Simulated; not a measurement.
# Pressure series in TiN

The parent structure is TiN in the rock salt structure (space group Fm-3m, No. 225; a = 4.247 Å).

Cell and atoms are relaxed at each pressure.

Levels (PAW): PBE (420 eV, no SOC); r2SCAN (500 eV, spin-orbit coupling left out).

The base cell above is that of PBE; each level relaxes its own structures.

```tsv
case	volume per atom, PBE	volume per atom, r2SCAN
pressure −2 GPa	9.65 Å³	…
pressure −1 GPa	9.61 Å³	9.51 Å³
pressure 0.9 GPa	9.54 Å³	…
pressure 2.1 GPa	9.50 Å³	9.41 Å³
pressure 4.5 GPa	9.43 Å³	9.34 Å³
pressure 9 GPa	9.29 Å³	…
pressure 15 GPa	9.12 Å³	9.05 Å³
pressure 22.5 GPa	8.93 Å³	8.87 Å³
pressure 30 GPa	8.75 Å³	…
```

Task: Complete the table.

Result: 
- pressure −2 GPa, volume per atom, r2SCAN: 9.54 Å³
- pressure 0.9 GPa, volume per atom, r2SCAN: 9.45 Å³
- pressure 9 GPa, volume per atom, r2SCAN: 9.21 Å³
- pressure 30 GPa, volume per atom, r2SCAN: 8.71 Å³

PBE lies above r2SCAN in every row, by 0.05 Å³ to 0.10 Å³. They put the cases in the same order.

Load acts through the strain it causes; cell and atoms are relaxed under it. No phonon test of stability was made. No other phases were tried under pressure. All final runs are without spin polarisation. An odd electron count without spin: TiN.
